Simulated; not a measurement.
AlBiN2 (model structure, started from the ScAlN2 type, P3m1, No. 156, 4 atoms in the cell): properties by level of theory

| level (code) | equilibrium lattice constant a (Å) | c axis length (Å) | bulk modulus (GPa) | cohesive energy (eV/atom) | band gap (eV) |
|---|---|---|---|---|---|
| LDA | ___ | 6.434 | 82.6 | ___ | 0.00 |
| PBE | 3.308 | 6.658 | 57.7 | 4.18 | 0.00 |
| PBEsol | 3.280 | ___ | 74.5 | ___ | 0.00 |

What belongs in the gaps?


- LDA, equilibrium lattice constant a (Å): 3.254
- LDA, cohesive energy (eV/atom): 5.10
- PBEsol, c axis length (Å): 6.504
- PBEsol, cohesive energy (eV/atom): 4.54

Computed values are for a static lattice. Spin–orbit coupling is included only where a level's name says +SOC; with heavier elements it mostly lowers gaps and can invert bands. A gap of zero means that the bands touch or overlap; how far they overlap is not shown.  Band gaps are at the PBEsol cell; the other properties are at each level's own relaxed cell. The program's density-functional and Hartree–Fock values are scalar-relativistic unless marked +SOC, with PAW data made under PBE.

Caveats: the bulk modulus is −V dP/dV from two relaxed cells at ±2 % in volume (LDA, PBE, PBEsol). The program's density-functional and Hartree–Fock values are scalar-relativistic unless marked +SOC, with PAW data made under PBE.

Free atoms are spin-polarised, in the lowest state found; at levels without +SOC their spin–orbit coupling is left out.

Computed values are for the static lattice.

A model structure was made by putting elements into a prototype or built by hand; it is no filed structure, need not be a known phase, and can be a saddle point held by its symmetry.
